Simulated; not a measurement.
```
Ni
1.0
    2.48798     0.00000     0.00000
   -1.24399     2.15465     0.00000
    0.00000     0.00000    18.34949
Ni
9
Direct
  0.00000   0.00000   0.00022
  0.66667   0.33333   0.11111
  0.33333   0.66667   0.22201
  0.66667   0.33333   0.33355
  0.33333   0.66667   0.44444
  0.00000   0.00000   0.55534
  0.33333   0.66667   0.66688
  0.00000   0.00000   0.77778
  0.66667   0.33333   0.88867
```
Starting moments (μB, in the order of the record's atoms Ni Ni Ni Ni Ni Ni Ni Ni Ni): 0.7 0.7 0.7 0.7 0.7 0.7 0.7 0.7 0.7.

Level of theory: PBE (plane waves to 420 eV, PAW). Scalar-relativistic, without spin–orbit coupling. Its k-point mesh 27×27×5, Fermi–Dirac width 0.1 eV.

Question: Which polytype is this, and how does it compare with the cubic form?

Answer: Ni 9R (hch), stacking ACBCBABAC, hexagonality 67 %, space group R-3m (a stacking that need not occur in nature; started ferromagnetic); +16 meV/atom against 3C, layer spacing over a = 0.8195 (ideal 0.8165).
